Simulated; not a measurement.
## AlRu, response to strain

Base system: AlRu in the CsCl type structure (space group Pm-3m, No. 221; a = 3.005 Å; relaxed with 0.1 eV smearing). Axes: x, y, z lie along the cube axes.

Strains are applied to the cell and any free atomic positions relax; under biaxial strain the out-of-plane vector relaxes too.

Computed with PBE (plane waves to 420 eV, PAW, spin-orbit coupling left out).

| biaxial strain, plane normal [111], relaxed out of plane (%) | out-of-plane strain (%) |
|---|---|
| -2.5 | 1.87 |
| -2.08 | 1.51 |
| -1.67 | ? |
| -1.25 | 0.87 |
| -0.83 | 0.56 |
| -0.42 | 0.28 |
| 0 | 0.00 |

### Question
Fit ε⊥ = −νε + γε² (strains in %) to the rows shown and predict the withheld row.

### Answer
Least squares on the printed values gives ν = 0.64 (the biaxial Poisson response) and γ = 0.042 (largest residual 0.01 %); this predicts 1.19 %, and the run gives 1.19 %, in agreement.

Stability against distortions was not tested. The final runs are not spin-polarised.

The program is a code for electronic structure.
